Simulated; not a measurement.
Base system: ZrC in the rock salt structure (space group Fm-3m, No. 225; a = 4.7088 Å; relaxed with 0.1 eV smearing). Axes: x, y, z lie along the cube axes.

All numbers come from an electronic-structure code, PBE, PAW, cutoff 420 eV, spin-orbit coupling left out.

Base values:

| Property | Result |
|---|---|
| Pressure | 0.0 GPa |

Modification: biaxial strain −0.42 %, plane normal [111], relaxed out of plane (Cartesian); in-plane vectors clamped, the third vector and the atoms free.

Task: Predict the new energy relative to the base and pressure.

Result: The energy grows by 0.7 meV/atom; the pressure (mean of the normal stresses, compression positive) goes from zero to 1.4 GPa.

Whether these cells are dynamically stable was not tested. All final runs are without spin polarisation.
